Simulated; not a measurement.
CdSe in the wurtzite type, held in plane at the (0001) lattices named and relaxed along the normal. Left out are strains over 5 % and unequal in-plane strains.

Values marked by level come from PBE (plane waves to 420 eV, PAW); r2SCAN (plane waves to 500 eV, PAW); PBE with spin-orbit coupling (plane waves to 420 eV, PAW); HSE06 (plane waves to 420 eV, PAW); HSE06 with spin-orbit coupling (plane waves to 420 eV, PAW). Geometries and values that name no level are of the first. Values not marked SOC have no spin–orbit coupling; PBE gaps are too small against experiment. HSE06 ran on meshes of its own (6×6×3); its edges and gaps are taken over the mesh and over extra points off it, mostly where PBE has its edges.

```json
[
 {"in-plane lattice of": "CdS", "in-plane strain (%)": "-4.260", "strain along the normal (%)": "3.60"},
 {"in-plane lattice of": "CdSe -3 %", "in-plane strain (%)": "-3.000", "strain along the normal (%)": "2.53"},
 {"in-plane lattice of": "MgSe", "in-plane strain (%)": "-2.870", "strain along the normal (%)": "2.39"},
 {"in-plane lattice of": "CdSe -2 %", "in-plane strain (%)": "-2.000", "strain along the normal (%)": "withheld"},
 {"in-plane lattice of": "CdS +3 %", "in-plane strain (%)": "-1.380", "strain along the normal (%)": "1.17"},
 {"in-plane lattice of": "CdSe +1 %", "in-plane strain (%)": "1.000", "strain along the normal (%)": "-0.83"},
 {"in-plane lattice of": "CdSe +2 %", "in-plane strain (%)": "2.000", "strain along the normal (%)": "-1.70"},
 {"in-plane lattice of": "CdSe +3 %", "in-plane strain (%)": "3.000", "strain along the normal (%)": "-2.48"}
]
```

Problem. Fit y = a + b x to the rows shown by least squares, with x the second column and y the third, and predict the withheld row.

Solution. The fit gives a = 0.008 and b = -0.839, with a root-mean-square miss of 0.020 on the rows shown. At x = -2.000 it predicts 1.69; the run gives 1.68, a miss of +0.01.
